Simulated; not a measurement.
Consider BaHfO₃ in the cubic perovskite structure (space group Pm-3m, No. 221; a = 4.1575 Å). Axes: x, y, z lie along the cube axes.

Structures relaxed with plane-wave PAW DFT at the PBEsol level (unnamed code 420 eV), no spin-orbit coupling.

Base:

Simulated powder pattern, Cu Kα1, λ = 1.54056 Å (kinematic, ideal powder, no thermal factors, no anomalous dispersion; the 8 strongest lines at most, above 2 %, up to 2θ = 90°):

```csv
2θ (°),I/Imax (%),hkl
21.35,5.5,(100)
30.38,100,(110)
43.50,28,(200)
53.98,42,(211)
63.21,18,(220)
71.73,18,(310)
79.85,6.1,(222)
87.77,23,(321)
```

One thing is altered: tensor shear ε_xy = +1.33 % (engineering shear γ = 0.0266); the atoms relax in the strained cell.

After the change:

Simulated powder pattern, Cu Kα1, λ = 1.54056 Å (kinematic, ideal powder, no thermal factors, no anomalous dispersion; the 8 strongest lines at most, above 2 %, up to 2θ = 90°):

```
2θ (°)  I/Imax (%)       hkl
------  ----------  --------
29.97           26     (110)
30.38          100     (101)
30.80           24  (1 -1 0)
43.51           42     (002)
53.47           21     (211)
53.72           11     (112)
54.51           20  (2 -1 1)
63.22           18     (202)
```

The indices refer to the base's conventional cell; one index is shown for lines that coincide. The space group is now Cmmm (No. 65).

No phonon test of stability was made.
